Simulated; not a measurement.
The reference is NiAgO$_{2}$ (space group P6_3/mmc, No. 194; ferromagnetic; a cell from a computed database, its experimental status unchecked).

```yaml
crystal:
  lattice:
    - [2.90217, 0.00000, 0.00000]
    - [-1.45108, 2.51335, 0.00000]
    - [0.00000, 0.00000, 12.17428]
  atoms:
    - { symbol: Ni, position: [0.00000, 0.00000, 0.50000] }
    - { symbol: Ni, position: [0.00000, 0.00000, 0.00000] }
    - { symbol: Ag, position: [0.66667, 0.33333, 0.75000] }
    - { symbol: Ag, position: [0.33333, 0.66667, 0.25000] }
    - { symbol: O, position: [0.33333, 0.66667, 0.42105] }
    - { symbol: O, position: [0.66667, 0.33333, 0.57895] }
    - { symbol: O, position: [0.66667, 0.33333, 0.92105] }
    - { symbol: O, position: [0.33333, 0.66667, 0.07895] }
```

Calculations: Kohn–Sham DFT with the PBEsol functional, run with PAW and 420 eV plane waves, spin-orbit coupling left out.

Before the change:

| Property | Result |
|---|---|
| Band gap | zero |
| Shortest interatomic distance | 1.932 Å |
| Magnetic state | ferromagnetic |

Perturbation: the run starts spin-polarised with the two Ni layers antiparallel in the 8-atom cell (no doubling), and the cell is relaxed again.

Starting cell:

```xyz
8
Lattice="-1.4511 -2.5134 0.0000 -1.4511 2.5134 0.0000 0.0000 0.0000 -12.1743" Properties=species:S:1:pos:R:3 pbc="T T T"
Ni     0.0000     0.0000    -6.0871
Ni     0.0000     0.0000     0.0000
Ag    -1.4511     0.8378    -3.0436
Ag    -1.4511    -0.8378    -9.1307
O     -1.4511    -0.8378    -7.0483
O     -1.4511     0.8378    -5.1259
O     -1.4511     0.8378    -0.9612
O     -1.4511    -0.8378   -11.2131
```

**Question.** How does this affect the band gap, shortest interatomic distance and magnetic state?

**Answer.** The band gap remains zero; the shortest interatomic distance is still 1.932 Å; the magnetic state changes from ferromagnetic to antiferromagnetic (moments cancel).

Other magnetic orders, which the real material may have, were not ruled out. No phonon test of stability was made. No Hubbard U is applied, and correlation can decide whether such a compound is a metal.
